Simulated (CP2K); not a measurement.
**A short convergence ladder for Os (P-3m1, 2 atoms in the cell)**

```
CELL_PARAMETERS angstrom
      2.71635     0.00000     0.00000
     -1.35817     2.35243     0.00000
      0.00000     0.00000     4.29840
ATOMIC_POSITIONS crystal
  Os 0.33333 0.66667 0.26163
  Os 0.66667 0.33333 0.75000
```

Base method: PBE, GPW, DZVP-MOLOPT-SR-GTH basis, GTH-PBE potentials (GTH_POTENTIALS) (CP2K 2026.2).

Base settings: CUTOFF = 500 Ry; REL_CUTOFF = 40 Ry; SMEAR/METHOD = FERMI_DIRAC; ELECTRONIC_TEMPERATURE = 1160.45 K; KPOINTS/SCHEME = MONKHORST-PACK 5 5 3; XC_FUNCTIONAL = PBE; Os/BASIS_SET = DZVP-MOLOPT-SR-GTH-q16; Os/POTENTIAL = GTH-PBE-q16; METHOD = GPW; EPS_DEFAULT = 1e-11.

**The setting basis**

Level: DFT PBE, GPW, GTH-PBE potentials: from GTH_POTENTIALS for the MOLOPT-SR sets, from POTENTIAL_UZH for the MOLOPT-PBE sets.

Moved along: ADDED_MOS, Os/BASIS_SET.

The mesh stays at the base's, so the ladder's end is converged at best in this setting alone.

The sets are ordered by size and need not be nested. The two families alternate in the table, and a step from one to the other changes the potential along with the basis, so convergence is to be read within one family.

Only quantities that move along the ladder and can be compared are tabulated.

| basis (functions) | pressure (GPa) | largest difference of a force vector from the last step's (eV/Å) |
|---|---|---|
| SZV-MOLOPT-SR-GTH-q16 (20) | -3.17 | 0.084 |
| DZVP-MOLOPT-PBE-GTH-q16 (52) | 17.21 | 0.024 |
| DZVP-MOLOPT-SR-GTH-q16 (52) | 14.44 | 0.012 |
| TZVP-MOLOPT-PBE-GTH-q16 (70) | 16.76 | 0.025 |
| TZVP-MOLOPT-SR-GTH-q16 (70) | 15.02 | 0.012 |
| TZV2P-MOLOPT-PBE-GTH-q16 (84) | 16.46 | 0.018 |
| TZV2P-MOLOPT-SR-GTH-q16 (84) | 15.08 | 0.000 |

Coarsest basis (functions) that holds the forces within 0.02 eV/Å: among the MOLOPT-SR sets, DZVP (52) is within 0.012 eV/Å of the largest set, TZV2P (84).

Coarsest basis (functions) that holds the pressure within 1 GPa: among the MOLOPT-SR sets, DZVP (52), with 14.44 GPa against 15.08 GPa for the largest set. The MOLOPT-PBE sets settle at a higher pressure, with another potential.

On the base run: the starting cell has typed, rounded lattice constants, without a prior relaxation at this level. Its lattice was rescaled by up to half a per cent. One atom was moved a little off its site on purpose. Spin polarisation is off. Values carry the incompleteness of an atom-centred basis. In the base run, with a pressure of about 14 GPa the cell is away from its equilibrium volume at this level. Without a gap this mesh is coarse (it stands for a supercell whose shortest vector is 13 Å).
